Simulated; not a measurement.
Input:

```yaml
crystal:
  lattice:
    - [2.70312, 0.00000, -0.03190]
    - [0.00000, 2.70312, 0.00000]
    - [-0.03190, 0.00000, 2.70312]
  atoms:
    - { symbol: Ga, position: [0.00000, 0.00000, 0.00000] }
    - { symbol: N, position: [0.50000, 0.50000, 0.50000] }
```

No spin polarisation.

Method: PBEsol, spin-orbit coupling left out. Γ-centred 21×21×21 mesh, Fermi–Dirac width 0.1 eV.

Task: Predict the space group.

Result: Cmmm (No. 65).

Task: Estimate the stress (xx, yy, zz, yz, xz, xy; compression positive).

Result: (0.0, 0.1, 0.0, 0.0, -1.8, 0.0) GPa.

The cells carry an imposed strain or load. No phonon test of stability was made. All final runs are without spin polarisation. Under tensor shear ε_xz = −1.18 % the cell ends below the base's energy or with stress of the wrong sign: the atoms slid into a distortion or the cell is elastically unstable, so the base is not a stable minimum at this level. The cell was made from GaN in the CsCl type structure (space group Pm-3m, No. 221; a hypothetical phase, not in the database extracts checked) by this change: tensor shear ε_xz = −1.18 %.
